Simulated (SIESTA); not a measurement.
A user runs SIESTA on GaSe (P-6m2, 8 atoms in the cell) and asks whether the run is sound. The aim is a self-consistent single point with DFT, GGA PBEsol, numerical atomic orbitals TZP, PseudoDojo PBEsol standard norm-conserving potentials (rewritten from UPF to PSML).

Cell that was meant: a = 3.7430 Å, b = 3.7430 Å, c = 15.9190 Å, α = 90.00°, β = 90.00°, γ = 120.00°.

Part of the input:

```
XC.functional                GGA
XC.authors                   PBEsol
PAO.BasisSize                TZP
PAO.EnergyShift              0.1 Ry
MeshCutoff                   350 Ry
%block kgrid.MonkhorstPack
    5   0   0  0.0
```

Log, with long lists cut:

```
reinit: Reading from file input.fdf

reinit: System Name: GaSe
reinit: System Label: gase

   [... lines left out ...]
       -1.871500    3.241533    0.000000
        0.000000    0.000000   15.919000

outcell: Cell vector modules (Ang)   :    3.743000    3.743000   15.919000
outcell: Cell angles (23,13,12) (deg):     90.0000     90.0000    120.0000
outcell: Cell volume (Ang**3)        :    193.1462
new_DM -- step:     1
Initializing Density Matrix...

Attempting to read DM from file... Failed...
DM filled with atomic data:

InitMesh: MESH = 40 x 40 x 180 = 288000
InitMesh: Mesh cutoff (required, used) =   350.000   353.358 Ry

stepf: Fermi-Dirac step function
        iscf     Eharris(eV)        E_KS(eV)     FreeEng(eV)     dDmax    Ef(eV) dHmax(eV)
   scf:    1   -21459.785501   -21391.529222   -21391.529313  0.948388  1.659110  8.671762
   scf:    2   -21397.700664   -21394.738197   -21394.738258  0.053480  1.488663  7.592623
   scf:    3   -21402.087301   -21399.161723   -21399.161744  0.146165  0.922194  3.770866
   scf:    4   -21400.087033   -21399.786416   -21399.786438  0.091789  0.416614  0.637074
   scf:    5   -21399.835456   -21399.812509   -21399.812532  0.009351  0.454688  0.342928
   [... 4 lines left out ...]
   scf:   10   -21399.828273   -21399.828257   -21399.828281  0.000486  0.441734  0.002150
   scf:   11   -21399.828259   -21399.828258   -21399.828282  0.000069  0.441505  0.001501
   scf:   12   -21399.828259   -21399.828259   -21399.828283  0.000102  0.441154  0.000488
   scf:   13   -21399.828259   -21399.828259   -21399.828283  0.000008  0.441127  0.000407
SCF Convergence by DM+H criterion
max |DM_out - DM_in|         :     0.0000075684
max |H_out - H_in|      (eV) :     0.0004065909
SCF cycle converged after 13 iterations

Using DM_out to compute the final energy and forces

siesta: E_KS(eV) =           -21399.8283

siesta: E_KS - E_eggbox =    -21399.8283

siesta: Atomic forces (eV/Ang):
     1    0.000302   -0.000174   -1.941815
     2    0.000302   -0.000174    1.941815
     3   -0.000306    0.000178   -2.121198
     4   -0.000305    0.000178    2.121198
     5   -0.000299    0.000173    2.390681
     6   -0.000299    0.000173   -2.390681
     7    0.000307   -0.000178    1.682261
     8    0.000307   -0.000178   -1.682261
   Tot    0.000010   -0.000003    0.000000
   Max    2.390681
   [... lines left out ...]
siesta: FreeEng =    -21399.828283
   [... lines left out ...]
siesta:     0.000304    0.181939    0.000000
siesta:    -0.000000    0.000000    0.127388

siesta: Cell volume =        193.146151 Ang**3

siesta: Pressure (static):
siesta:                Solid            Molecule  Units
siesta:          -0.00178225         -0.00152516  Ry/Bohr**3
siesta:          -0.16363853         -0.14003328  eV/Ang**3
siesta:        -262.17783139       -224.35804602  kBar
```

Q: Is anything amiss in this input, and did it matter?

A: The run is not sound. The fault is an energy shift that confines the orbitals too tightly. A large shift gives short orbitals and a poorer basis. To fix it, use a small shift. The run converged in 13 iterations without an error; against the sound input the free energy rises by 11.0 eV/atom, the pressure goes from 1.76 to -26.22 GPa, the largest force goes from 0.299 to 2.391 eV/Å and the gap on the mesh goes from 0.890 to 1.993 eV.

The sound input it was made from differs as follows (other fixes are possible):
```diff
-PAO.EnergyShift              0.1 Ry
+PAO.EnergyShift              0.01 Ry
```

With that input, the run converged in 11 iterations: free energy E − TS -21488.1073 eV; top of the valence band (on the code's own zero) -3.97 eV; gap on the k-point mesh 0.89 eV; pressure 1.76 GPa; largest force (vector length) 0.299 eV/Å (DFT, GGA PBEsol, numerical atomic orbitals TZP, PseudoDojo PBEsol standard norm-conserving potentials (rewritten from UPF to PSML)).

On the sound input: the starting cell comes from a database of published, mostly measured structures (it also holds non-ambient and calculated ones), without a prior relaxation at this level. Values carry the incompleteness of an atom-centred basis.
